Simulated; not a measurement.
Base system: LiNbO3 (space group R3c, No. 161).

```yaml
crystal:
  lattice:
    - [2.59491, 1.49817, 4.67185]
    - [-2.59491, 1.49817, 4.67185]
    - [0.00000, -2.99635, 4.67185]
  atoms:
    - { symbol: Li, position: [0.70263, 0.70263, 0.70263] }
    - { symbol: Li, position: [0.20263, 0.20263, 0.20263] }
    - { symbol: Nb, position: [0.98385, 0.98385, 0.98385] }
    - { symbol: Nb, position: [0.48385, 0.48385, 0.48385] }
    - { symbol: O, position: [0.62628, 0.87373, 0.26322] }
    - { symbol: O, position: [0.87373, 0.26322, 0.62628] }
    - { symbol: O, position: [0.26322, 0.62628, 0.87373] }
    - { symbol: O, position: [0.76322, 0.37373, 0.12628] }
    - { symbol: O, position: [0.37373, 0.12628, 0.76322] }
    - { symbol: O, position: [0.12628, 0.76322, 0.37373] }
```

Cartesian axes are those of the cell as printed.

Level of theory: plane-wave PAW DFT at the PBE level (unnamed code 420 eV), no SOC.

Perturbation: uniaxial stress, 1 GPa compression along x, with the cell and atoms free to relax against it.

**Question.** What does the calculation give for the strain response and energy relative to the base after the change?

**Answer.** The strain response (xx, yy, zz) comes out as (−0.65, +0.20, +0.13) %; the energy stays essentially unchanged.

Beyond what the load breaks, stability against distortions was not tested.
